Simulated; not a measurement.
# Molecules adsorbed on Si(111):Cl

The slab is Si(111) 1x1 surface, 6 top atoms, 3 bilayers, bottom bilayer H-capped and fixed, every top atom capped by Cl; cell 11.5 x 6.6 Å; about 7 Å thick over the host's atoms, 18 atoms held. Calculation: PBE-D3(BJ) (plane waves to 420 eV, PAW). Energies are static, against the free molecule and the relaxed surface, one molecule a surface cell, each from one prepared geometry; negative means bound. Cells are small and meshes coarse, so shifts of a tenth of an eV are possible. Spin was allowed only where an open shell was expected (on metallic slabs mostly not); no spin-orbit coupling or Hubbard U.

```csv
molecule,D3 part (eV),adsorption energy (eV)
Si2H6,-0.29,-0.29
TMG,-0.43,-0.42
NH3,-0.10,-0.14
TMA,-0.39,-0.38
Cl2,-0.17,-0.17
HCl,-0.12,-0.16
SiH2Cl2,-0.26,?
```

### Question
Fit the adsorption energy against its dispersion part for the complete rows, predict the missing entry, and say how much of the binding the dispersion term explains on this surface.

### Answer
Means: D3 part -0.250, adsorption energy -0.260 eV; sum of products of deviations 0.0850, sum of squared deviations of the D3 part 0.0994; slope 0.86, intercept -0.05 eV, scatter 0.01 eV (root mean square). Prediction: 0.86 x (-0.26) + (-0.05) = -0.27 eV; computed: -0.25 eV, a miss of 0.02 eV. The line accounts for 99 % of the variance of the fitted rows.

Here TMA is trimethylaluminium monomer, Al(CH3)3; TMG is trimethylgallium.
